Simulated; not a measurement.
Start of a relaxation of (Ga,In)P alloy cell Ga5In3P8 (zinc blende start), prepared with a machine-learned potential:

```
CELL_PARAMETERS angstrom
     -5.64061     5.64285     5.64167
      5.64399    -5.64384     5.64603
      5.64093     5.64416    -5.64265
ATOMIC_POSITIONS crystal
  In 0.99481 0.24198 0.74258
  In 0.99996 0.50165 0.50999
  In 0.00329 0.76321 0.25094
  Ga 0.24853 0.99643 0.74988
  Ga 0.00031 0.99420 0.99815
  Ga 0.25701 0.24917 0.50009
  In 0.26244 0.50111 0.25743
  Ga 0.50379 0.75288 0.75204
  Ga 0.25715 0.76417 0.00436
  Ga 0.49778 0.99967 0.49438
  Ga 0.49683 0.24339 0.25402
  Ga 0.74651 0.50430 0.74515
  In 0.50204 0.50174 0.99777
  Ga 0.75060 0.75214 0.50783
  Ga 0.74179 0.99893 0.24709
  In 0.73899 0.23578 0.99027
  P  0.24659 0.51488 0.99725
  P  0.26659 0.76359 0.76340
  P  0.26687 0.01464 0.51756
  P  0.48339 0.23708 0.00248
  P  0.24793 0.23222 0.24795
  P  0.49950 0.50183 0.73598
  P  0.51593 0.76924 0.51764
  P  0.75280 0.98358 0.00173
  P  0.50077 0.00117 0.25217
  P  0.73454 0.25071 0.73365
  P  0.73342 0.49871 0.49602
  P  0.00016 0.74670 0.98337
  P  0.74919 0.76547 0.26680
  P  0.00155 0.98656 0.75210
  P  0.00020 0.23261 0.48112
  P  0.99875 0.50024 0.24882
```

All values below come from PBE (plane waves to 420 eV, PAW). No spin–orbit coupling. Its k-point mesh 3×3×3, Fermi–Dirac width 0.01 eV.

Held fixed: nothing of the cell; free forces relaxed under 0.03 eV/Å.

Task: What does it relax into, and how much energy is released?

Result: The energy falls by 0.105 eV, and the end has space group P1.

```
CELL_PARAMETERS angstrom
     -5.67372     5.67252     5.67187
      5.67719    -5.67353     5.67635
      5.67369     5.67350    -5.67288
ATOMIC_POSITIONS crystal
  In 0.99617 0.24440 0.74371
  In 0.00000 0.50189 0.50639
  In 0.00385 0.76043 0.25187
  Ga 0.25116 0.99843 0.75393
  Ga 0.99969 0.99145 0.99728
  Ga 0.25392 0.24659 0.49711
  In 0.25905 0.50241 0.25672
  Ga 0.50520 0.75295 0.75262
  Ga 0.25438 0.76012 0.00137
  Ga 0.50124 0.00435 0.50011
  Ga 0.49446 0.24326 0.25134
  Ga 0.74424 0.50180 0.74119
  In 0.50000 0.50219 0.99797
  Ga 0.74982 0.75300 0.50718
  Ga 0.74731 0.99724 0.24901
  In 0.74127 0.23878 0.99318
  P  0.24720 0.51451 0.99818
  P  0.26626 0.76260 0.76230
  P  0.26558 0.01340 0.51689
  P  0.48546 0.23925 0.00371
  P  0.24646 0.23235 0.24613
  P  0.49766 0.50063 0.73535
  P  0.51488 0.76930 0.51735
  P  0.75285 0.98413 0.00111
  P  0.50138 0.00108 0.25235
  P  0.73762 0.25368 0.73657
  P  0.73336 0.49794 0.49381
  P  0.99834 0.74546 0.98401
  P  0.74969 0.76209 0.26589
  P  0.00142 0.98772 0.75212
  P  0.00180 0.23625 0.48450
  P  0.99831 0.50031 0.24873
```
